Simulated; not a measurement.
**Ag, response to strain**

Consider Ag in the fcc (Cu type) structure (space group Fm-3m, No. 225; a = 4.054 Å; relaxed with 0.1 eV smearing). Axes: x, y, z lie along the cube axes.

Strains are applied to the cell with the other cell strains held at zero, and any free atomic positions relax.

The values are results of an electronic-structure code, PBEsol, PAW, cutoff 420 eV, scalar-relativistic without spin-orbit coupling, not measurements.

Notes on the quantities. energy relative to the base: free energy F.

```json
[
 {"uniaxial strain ε_zz (%)": "-3", "energy relative to the base (meV/atom)": "7.2"},
 {"uniaxial strain ε_zz (%)": "-2.5", "energy relative to the base (meV/atom)": "5.0"},
 {"uniaxial strain ε_zz (%)": "-2", "energy relative to the base (meV/atom)": "?"},
 {"uniaxial strain ε_zz (%)": "-1.5", "energy relative to the base (meV/atom)": "1.8"},
 {"uniaxial strain ε_zz (%)": "-1", "energy relative to the base (meV/atom)": "0.8"},
 {"uniaxial strain ε_zz (%)": "-0.5", "energy relative to the base (meV/atom)": "0.2"},
 {"uniaxial strain ε_zz (%)": "0", "energy relative to the base (meV/atom)": "0.0"}
]
```

Problem. Fit ΔE = Aε² + Bε³ (ε in %) to the rows shown and predict the withheld row.

Solution. Least squares on the printed values gives A = 0.800 and B = 0 within rounding, with energies in meV/atom (largest residual 0.0 meV/atom); this predicts 3.2 meV/atom, and the run gives 3.2 meV/atom, in agreement.

Stability against distortions was not tested.
